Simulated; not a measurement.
AlSb under load (space group F-43m), r2SCAN with spin-orbit coupling, rigid bands. Condition of this run: hydrostatic pressure -2 GPa (the target of the relaxation). Band gap 1.35 eV, N_c = 4.75e19 cm⁻³ and N_v = 1.30e19 cm⁻³ at 300 K, conductivity masses of 0.312 mₑ (electrons) and 0.404 mₑ (holes). Take k_BT = 0.02585 eV.

Task: What built-in voltage has an abrupt junction with N_A = 1e16 and N_D = 1e18 cm⁻³, all dopants ionised?

Result: V_bi = E_g/e − (k_BT/e) ln(N_c N_v/(N_A N_D)) = 1.35 − 0.02585 × 11.03 = 1.06 V, for the computed gap.

Task: What thermal injection velocity √(2k_BT/πm) limits a ballistic channel?

Result: 9.63e6 cm/s for electrons and 8.46e6 cm/s for holes, a ratio of √(m_h/m_e) = 1.14, for dilute carriers.

Task: Find the intrinsic carrier density and the intrinsic Fermi level.

Result: n_i = √(N_c N_v) exp(−E_g/2k_BT) = 2.48e19 × exp(−26.11) = 1.1e8 cm⁻³. The level lies (k_BT/2) ln(N_v/N_c) = -17 meV from mid-gap (positive towards the conduction band). Each 0.1 eV added to the gap lowers n_i by a factor of 6.9.

Rigid bands with the computed gap; masses take one relaxation time for all states.
